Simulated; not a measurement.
Effect of biaxial strain −2.85 %, plane normal [001], relaxed out of plane on Rh

The reference is Rh in the fcc (Cu type) structure (space group Fm-3m, No. 225; a = 3.8300 Å). Axes: x, y, z lie along the cube axes.

Now apply this change: biaxial strain −2.85 %, plane normal [001], relaxed out of plane (Cartesian); in-plane vectors clamped, the third vector and the atoms free.

Level of theory: Kohn–Sham DFT with the PBE functional, run with PAW and 420 eV plane waves, without spin-orbit coupling. Settings: 21×21×21 k-points, 0.05 eV Fermi–Dirac smearing.

The volume per atom drops by 0.452 Å³ (14.05 Å³ → 13.59 Å³) and the shortest interatomic distance decreases by 0.077 Å, from 2.708 Å to 2.631 Å. The energy goes up by 35 meV/atom and the pressure (mean of the normal stresses, compression positive) goes from zero to 9.7 GPa. The band gap remains zero and the out-of-plane strain is +2.54 % (rough). The mean in-plane stress (compression positive) amounts to +14.5 GPa (rough).

Final structure (turned so that z lies along the plane normal):

```
CELL_PARAMETERS angstrom
      2.63107     0.00000     0.00000
      0.00000     2.63107     0.00000
      1.31553    -1.31553     1.96374
ATOMIC_POSITIONS crystal
  Rh 0.00000 0.00000 0.00000
```

Cost of the whole job for the changed cell (relaxation, final SCF and bands): around 50 core-seconds (rough).

Without a gap, meshes like the base's 21×21×21 leave anisotropic stresses uncertain by several tenths of a GPa, and small strain energies with them. Stability against distortions was not tested. All final runs are without spin polarisation.
